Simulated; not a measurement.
Zinc-blende AlN strained to R3m, PBE with spin-orbit coupling, rigid bands: Condition of this run: biaxial stress in (111) of -18 GPa (compression positive) (the target of the relaxation). band gap 2.96 eV, N_c = 1.77e19 cm⁻³ and N_v = 5.13e19 cm⁻³ at 300 K, conductivity masses of 0.388 mₑ (electrons) and 0.929 mₑ (holes), both averaged over directions. The holes are in fact strongly anisotropic, much lighter along [111] than in the (111) plane. Take k_BT = 0.02585 eV.

Problem. What thermal injection velocity √(2k_BT/πm) limits a ballistic channel, if the averaged masses are used?

Solution. 8.64e6 cm/s for electrons and 5.58e6 cm/s for holes, a ratio of √(m_h/m_e) = 1.55, for dilute carriers.

Problem. Find the intrinsic carrier density and the intrinsic Fermi level.

Solution. n_i = √(N_c N_v) exp(−E_g/2k_BT) = 3.01e19 × exp(−57.25) = 4.1e-6 cm⁻³. The level lies (k_BT/2) ln(N_v/N_c) = 14 meV from mid-gap (positive towards the conduction band). Each 0.1 eV added to the gap lowers n_i by a factor of 6.9.

Problem. A film of it is 8 nm thick. Estimate the confinement energies in an infinite well with the averaged masses.

Solution. ħ²π²/(2m t²) = 0.376 eV·nm²/(m/mₑ × t²) gives 15.1 meV for electrons and 6.32 meV for holes, so the gap would widen to about 2.98 eV. Finite barriers and nonparabolic bands lower this, and with several valleys or bands the heaviest mass along the normal sets the lowest level, not this average.

Rigid, parabolic bands with the computed gap, which PBE puts too low, so the true n_i is lower still; masses take one relaxation time for all states. Geometry: cell and atoms relaxed with PBEsol.
